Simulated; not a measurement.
Start from MgSe in the rock salt structure (space group Fm-3m, No. 225; a = 5.508 Å). Axes: x, y, z lie along the cube axes.

Calculations: PBE, spin-orbit coupling left out, earlier PAW set.

Strains are applied to the cell and any free atomic positions relax; under biaxial strain the out-of-plane vector relaxes too.

One change was made to it. Results:

The pressure goes from zero to -3.49 GPa; the smallest direct gap falls by 0.40 eV, from 2.40 eV to 2.00 eV.

Question: Which change produced these results?
A. isotropic strain +2.22 %
B. strain tensor (xx, yy, zz, yz, xz, xy) = (+1.26, −0.30, −1.86, +0.92, +0.06, +0.34) %
C. biaxial strain +0.69 %, plane normal [110], relaxed out of plane

Answer: A, isotropic strain +2.22 %. For comparison, the pressure in the other runs: strain tensor (xx, yy, zz, yz, xz, xy) = (+1.26, −0.30, −1.86, +0.92, +0.06, +0.34) % gives 0.67 GPa; biaxial strain +0.69 %, plane normal [110], relaxed out of plane gives -0.59 GPa.

A biaxial case was relaxed in a doubled cell and then solved in the primitive one. Whether these cells are dynamically stable was not tested.
